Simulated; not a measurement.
The parent structure is NiCl2 (space group R-3m, No. 166; a = 3.449 Å, c = 17.185 Å (hexagonal axes); ferromagnetic; layered, stacked along the Cartesian z axis).

Computed with DFT with r2SCAN+rVV10, PAW potentials and a 500 eV plane-wave cutoff, scalar-relativistic without spin-orbit coupling.

For the base:

Volume per atom: 19.67 Å³
Band gap: 2.21 eV

The change: a hydrostatic pressure of 10 GPa.

**Question.** Estimate the effect on the volume per atom and band gap.

**Answer.** The volume per atom falls by 3.19 Å³ to 16.48 Å³; the band gap decreases by 0.37 eV, from 2.21 eV to 1.84 eV.

Load acts through the strain it causes; cell and atoms are relaxed under it. No phonon test of stability was made. No other phases were tried under pressure. No Hubbard U is applied and the magnetic state is the run's own (NiCl2 ferromagnetic); other magnetic orders, which need larger cells, were not tried and can change the gap. Where the two band edges lie in opposite spin channels, the gap is a spin-flip gap.
